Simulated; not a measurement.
## Nb, alloy series

Consider Nb in the bcc (W type) structure (space group Im-3m, No. 229).

```
Nb
1.0
   -1.65481     1.65481     1.65481
    1.65481    -1.65481     1.65481
    1.65481     1.65481    -1.65481
Nb
1
Cartesian
  0.00000   0.00000   0.00000
```

The other end (x = 1) is Y in the bcc (W type) structure (space group Im-3m, No. 229; the high-temperature phase of Y, which is hcp at ambient conditions): 33.00 Å³/atom, gap zero.

Y replaces a fraction x of Nb; each row is one arrangement (x, atoms in the cell, starting space group or random), fully relaxed.

Calculations: unnamed code, PBE, PAW, cutoff 420 eV, no spin-orbit coupling.

Notes on the quantities. mixing energy: to 0.01 eV only: unlike meshes or grids; against bcc Nb and bcc Y, not hcp Y.

```tsv
variant	volume per atom	mixing energy
base	18.13 Å³	–
x(Y) = 0.25, 4 atoms, Cmmm	20.74 Å³	+0.22 eV/atom
x(Y) = 0.5, 2 atoms, Cmmm	23.28 Å³	+0.37 eV/atom
x(Y) = 0.5, 4 atoms, Cmme	24.49 Å³	+0.21 eV/atom
x(Y) = 0.667, 3 atoms, P-3m1	25.80 Å³	+0.35 eV/atom
x(Y) = 0.75, 4 atoms, Cmmm	28.09 Å³	+0.16 eV/atom
x(Y) = 0.75, 4 atoms, P2/m	27.65 Å³	+0.20 eV/atom
x(Y) = 0.75, 4 atoms, Immm	27.40 Å³	+0.20 eV/atom
```

These are small ordered cells, not random alloys; other orderings at the same x differ. No symmetry-breaking start was tried, so stability is untested. The final runs are not spin-polarised. Some cells left the bcc lattice as they relaxed: the 2-atom cell at x = 0.5 ended tetragonal (P4/mmm, a = 3.04 Å, c = 5.02 Å), and the three cells at x = 0.75 ended close to fcc-like packing (Cmmm as P4/mmm, P2/m as Pmmm, Immm as I4/mmm), so their mixing energies aren't those of bcc alloys.
